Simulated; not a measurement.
Start from In2O3 (space group P-3m1, No. 164; a = 3.4191 Å, c = 6.0937 Å; a hypothetical phase, not in the database extracts checked).

Perturbation: an isotropic linear strain of −5.95 %; the atoms relax in the strained cell.

Levels (PAW): PBEsol (420 eV, scalar-relativistic without spin-orbit coupling); r2SCAN (500 eV, no spin-orbit coupling); HSE06 (420 eV, scalar-relativistic without spin-orbit coupling).

At the geometry relaxed with PBEsol, these levels gave the following band gaps, in shuffled order: (a) 1.69 eV, (b) 2.32 eV, (c) 3.29 eV.

Q: Match each gap to its level.

A: (a) PBEsol; (b) r2SCAN; (c) HSE06.

Single points use the geometry relaxed with PBEsol. HSE06 gaps are upper bounds (no full band path). Stability against distortions was not tested. The base started in P3m1 and relaxed to P-3m1 at this level.
